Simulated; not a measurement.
Results of r²SCAN (PAW) for CaTiO3 (Pnma, No. 62).

Settings: plane-wave cutoff 560 eV, 6×6×6 k mesh, Fermi–Dirac smearing 0.01 eV, no spin polarisation, scalar-relativistic PAW data made under PBE.

A third-order Birch–Murnaghan fit to the energies gives V0 = 11.140 Å³/atom, B0 = 191 GPa, B′ = 4.2.

```tsv
V (Å³/atom)	P (GPa)
10.695	[?]
10.918	[?]
11.141	-0.01
11.364	-3.63
11.586	[?]
```

Question: Estimate the withheld pressures from this fit; the answers are the runs' own values.

Answer: 
- 10.695, P (GPa): 8.48
- 10.918, P (GPa): 4.02
- 11.586, P (GPa): -6.89

The formula P = (3/2) B0 (x^(7/3) − x^(5/3)) [1 + (3/4)(B′ − 4)(x^(2/3) − 1)] with x = V0/V meets the computed pressures within 0.02 GPa when these rounded values are put in.

Shape and atoms are relaxed at each volume.

Note: the relaxation could not lower the start's symmetry, so the cell can be a saddle point above a distorted one; the bulk modulus comes from volumes at which shape and atoms were relaxed.
